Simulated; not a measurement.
Structure of liquid or glassy (it is in mid-quench) silicon (Si$_{72}$) (periodic cell): The frame is taken from the quench, at a set temperature of 855 K (mean kinetic temperature of the ramp that ends there 990 K), run with the CHGNet potential and a short-range wall. The volume is set by the preparation, not predicted. It is a model cell: composition and starting density were chosen by hand, and all elements were melted together. Levels lie close to the Fermi energy in this frame, and no moments were tried. The stretch lasted under a few ps.

```xyz
72
Lattice="11.3990 0.0000 0.0000 0.0000 11.3990 0.0000 0.0000 0.0000 11.3990" Properties=species:S:1:pos:R:3 pbc="T T T"
Si     9.8540     9.6714     2.5687
Si    11.2960     2.0704     1.8561
Si     5.1321     2.1683     6.0901
Si     9.0209     2.2851     5.3223
Si     4.2797     9.8973     7.8120
Si    10.1165     3.3517     3.4340
Si     2.1856     8.5953    11.2137
Si     8.8757     8.9961     8.2039
Si     5.4381     0.7417     0.8022
Si     8.8131     4.5287     6.2092
Si     1.6746     3.0767     6.2743
Si     0.4946    10.1324     5.9812
Si     2.0002     9.4700     8.2771
Si     2.8060     4.7930     7.4064
Si     4.6130     0.8473     8.1831
Si     9.8105    10.8706     9.2808
Si     5.4120     3.5653     9.5418
Si     0.4172     5.8605     9.2976
Si     0.5135     4.7012     4.4657
Si     8.9796     5.7349     3.1825
Si     1.1217     5.7219     1.4349
Si     5.1208     4.3207     7.3219
Si     9.6682    10.0454     5.1947
Si     8.4364     5.9448     0.7465
Si     1.9228    10.9175     0.8997
Si     7.8393     9.1903     0.5032
Si    10.7726     7.6574     7.6797
Si     8.8375     0.1667     3.4298
Si     0.5903     0.7165     4.8892
Si     3.1532     3.1455    10.0488
Si     2.6961     8.4586     3.7812
Si     3.0771     1.4902     5.0300
Si    10.6036     7.3737     2.4085
Si    10.6588    11.2139     0.9950
Si     5.3783     4.8579     4.0621
Si     5.4399     6.3980     2.1846
Si     7.5768     8.2057     9.8028
Si     9.1416     5.1883     8.5895
Si     2.1044     3.0110     2.1120
Si     8.6044     6.7376     5.3622
Si     7.0509     0.9443     5.4275
Si    11.3374     7.4929    11.2850
Si    10.8150     2.8093     6.9702
Si     6.2575    10.8374     3.8526
Si     6.2461     1.2057     9.9636
Si     0.6897     3.0204    11.0256
Si     0.9669    10.3331     2.9573
Si    10.7443     4.9716     0.1803
Si     3.1317     7.1346     1.7178
Si     2.8592     6.5995     5.6566
Si     6.1645     8.9482     2.2325
Si     2.2644     1.6599     8.5365
Si     5.7677     9.6230     5.9652
Si     1.8513     7.2091     7.7660
Si     0.2557     0.3476     7.7946
Si     7.3992     5.8173    10.0397
Si     8.7685     1.2324    10.0464
Si     0.6143    10.5049    10.0429
Si     3.5771     6.6939     9.5599
Si     5.1744     7.4654     4.9797
Si     6.4438     5.9943     6.0971
Si     5.1150     5.5377    11.1973
Si     0.3179     8.0666     4.7418
Si    10.0050     3.2479     9.6784
Si     3.1889     1.5423     0.6883
Si     7.9438     8.8404     6.0029
Si     3.9069     2.9465     3.4863
Si     8.0961     0.4377     0.9928
Si    10.7468     6.1597     5.8936
Si     4.2484     9.7699     0.9035
Si     2.5070     5.1557     3.4810
Si     5.1484     8.3889     9.4479
```

All values below come from PBE, scalar-relativistic without spin-orbit coupling (plane waves to 420 eV, PAW). Sampling: one k-point at (1/4, 1/4, 1/4); Fermi-Dirac width 0.1 eV; no spin polarisation. One k-point is coarse where levels lie close to the Fermi energy, as here: forces can move by some tenths of an eV/Å on a denser mesh.

### Question
What static pressure (without the ions' kinetic part) does the frame have on this sampling and cutoff?

### Answer
-2.56 GPa

### Question
List the forces that the calculation returns.

### Answer

```json
[
 {"atom": "Si1", "Fx": "0.37", "Fy": "-1.46", "Fz": "0.06"},
 {"atom": "Si2", "Fx": "0.38", "Fy": "-0.28", "Fz": "-0.39"},
 {"atom": "Si3", "Fx": "-0.10", "Fy": "-0.18", "Fz": "1.12"},
 {"atom": "Si4", "Fx": "0.40", "Fy": "0.30", "Fz": "-0.24"},
 {"atom": "Si5", "Fx": "0.64", "Fy": "0.66", "Fz": "0.23"},
 {"atom": "Si6", "Fx": "-0.12", "Fy": "1.17", "Fz": "0.60"},
 {"atom": "Si7", "Fx": "0.48", "Fy": "-0.55", "Fz": "-0.20"},
 {"atom": "Si8", "Fx": "0.73", "Fy": "0.42", "Fz": "-1.03"},
 {"atom": "Si9", "Fx": "0.29", "Fy": "-0.94", "Fz": "-0.06"},
 {"atom": "Si10", "Fx": "0.07", "Fy": "-0.55", "Fz": "1.36"},
 {"atom": "Si11", "Fx": "-0.04", "Fy": "-0.10", "Fz": "-0.19"},
 {"atom": "Si12", "Fx": "0.37", "Fy": "-0.96", "Fz": "1.33"},
 {"atom": "Si13", "Fx": "-0.75", "Fy": "0.46", "Fz": "-0.36"},
 {"atom": "Si14", "Fx": "0.18", "Fy": "0.61", "Fz": "0.26"},
 {"atom": "Si15", "Fx": "-0.10", "Fy": "-0.01", "Fz": "-0.39"},
 {"atom": "Si16", "Fx": "1.19", "Fy": "-1.15", "Fz": "-1.10"},
 {"atom": "Si17", "Fx": "0.72", "Fy": "-0.01", "Fz": "0.94"},
 {"atom": "Si18", "Fx": "-0.64", "Fy": "0.18", "Fz": "0.24"},
 {"atom": "Si19", "Fx": "-0.51", "Fy": "-1.24", "Fz": "0.37"},
 {"atom": "Si20", "Fx": "-0.06", "Fy": "-0.48", "Fz": "-1.19"},
 {"atom": "Si21", "Fx": "0.73", "Fy": "0.35", "Fz": "1.02"},
 {"atom": "Si22", "Fx": "0.31", "Fy": "-0.43", "Fz": "-0.46"},
 {"atom": "Si23", "Fx": "0.57", "Fy": "0.72", "Fz": "-0.75"},
 {"atom": "Si24", "Fx": "1.15", "Fy": "0.11", "Fz": "0.78"},
 {"atom": "Si25", "Fx": "0.08", "Fy": "-0.37", "Fz": "-0.77"},
 {"atom": "Si26", "Fx": "0.18", "Fy": "0.96", "Fz": "1.15"},
 {"atom": "Si27", "Fx": "0.46", "Fy": "-0.25", "Fz": "0.79"},
 {"atom": "Si28", "Fx": "-0.79", "Fy": "0.52", "Fz": "0.37"},
 {"atom": "Si29", "Fx": "0.67", "Fy": "0.81", "Fz": "-1.34"},
 {"atom": "Si30", "Fx": "-1.38", "Fy": "-0.14", "Fz": "0.86"},
 {"atom": "Si31", "Fx": "-0.38", "Fy": "-0.20", "Fz": "-0.26"},
 {"atom": "Si32", "Fx": "-0.71", "Fy": "-0.28", "Fz": "0.52"},
 {"atom": "Si33", "Fx": "0.46", "Fy": "-0.08", "Fz": "-0.18"},
 {"atom": "Si34", "Fx": "0.47", "Fy": "1.06", "Fz": "-0.52"},
 {"atom": "Si35", "Fx": "-0.14", "Fy": "0.24", "Fz": "-0.18"},
 {"atom": "Si36", "Fx": "-0.23", "Fy": "0.33", "Fz": "-0.19"},
 {"atom": "Si37", "Fx": "-1.87", "Fy": "-0.89", "Fz": "0.83"},
 {"atom": "Si38", "Fx": "0.67", "Fy": "-0.27", "Fz": "-0.44"},
 {"atom": "Si39", "Fx": "-1.11", "Fy": "0.51", "Fz": "-0.64"},
 {"atom": "Si40", "Fx": "-1.00", "Fy": "0.08", "Fz": "-1.10"},
 {"atom": "Si41", "Fx": "0.21", "Fy": "0.30", "Fz": "0.51"},
 {"atom": "Si42", "Fx": "-0.14", "Fy": "-0.09", "Fz": "-0.04"},
 {"atom": "Si43", "Fx": "-0.39", "Fy": "-0.97", "Fz": "0.89"},
 {"atom": "Si44", "Fx": "0.04", "Fy": "-0.30", "Fz": "-0.29"},
 {"atom": "Si45", "Fx": "-0.09", "Fy": "0.82", "Fz": "-0.21"},
 {"atom": "Si46", "Fx": "-0.43", "Fy": "0.24", "Fz": "-0.32"},
 {"atom": "Si47", "Fx": "0.12", "Fy": "0.08", "Fz": "0.94"},
 {"atom": "Si48", "Fx": "-1.18", "Fy": "-0.24", "Fz": "-0.51"},
 {"atom": "Si49", "Fx": "-0.32", "Fy": "0.05", "Fz": "0.47"},
 {"atom": "Si50", "Fx": "0.45", "Fy": "0.30", "Fz": "-0.52"},
 {"atom": "Si51", "Fx": "-0.40", "Fy": "-0.73", "Fz": "-0.53"},
 {"atom": "Si52", "Fx": "-0.16", "Fy": "-0.55", "Fz": "-1.07"},
 {"atom": "Si53", "Fx": "-0.26", "Fy": "-0.14", "Fz": "-1.10"},
 {"atom": "Si54", "Fx": "-0.08", "Fy": "-0.34", "Fz": "0.14"},
 {"atom": "Si55", "Fx": "-0.05", "Fy": "0.87", "Fz": "0.29"},
 {"atom": "Si56", "Fx": "-0.70", "Fy": "0.55", "Fz": "0.45"},
 {"atom": "Si57", "Fx": "-1.88", "Fy": "1.37", "Fz": "0.94"},
 {"atom": "Si58", "Fx": "0.36", "Fy": "-0.19", "Fz": "0.95"},
 {"atom": "Si59", "Fx": "-0.35", "Fy": "-0.23", "Fz": "0.81"},
 {"atom": "Si60", "Fx": "-1.60", "Fy": "0.76", "Fz": "-0.65"},
 {"atom": "Si61", "Fx": "-0.04", "Fy": "-1.76", "Fz": "0.40"},
 {"atom": "Si62", "Fx": "0.44", "Fy": "-0.21", "Fz": "-0.91"},
 {"atom": "Si63", "Fx": "0.51", "Fy": "0.15", "Fz": "-0.83"},
 {"atom": "Si64", "Fx": "0.74", "Fy": "-0.54", "Fz": "-0.68"},
 {"atom": "Si65", "Fx": "0.34", "Fy": "0.43", "Fz": "-0.69"},
 {"atom": "Si66", "Fx": "-0.27", "Fy": "0.28", "Fz": "1.12"},
 {"atom": "Si67", "Fx": "1.16", "Fy": "0.82", "Fz": "-0.02"},
 {"atom": "Si68", "Fx": "-0.28", "Fy": "-0.77", "Fz": "-0.57"},
 {"atom": "Si69", "Fx": "0.57", "Fy": "-0.38", "Fz": "0.25"},
 {"atom": "Si70", "Fx": "0.75", "Fy": "0.37", "Fz": "-0.44"},
 {"atom": "Si71", "Fx": "0.92", "Fy": "0.49", "Fz": "0.04"},
 {"atom": "Si72", "Fx": "0.39", "Fy": "0.90", "Fz": "0.32"}
]
```
(forces in eV/Å)
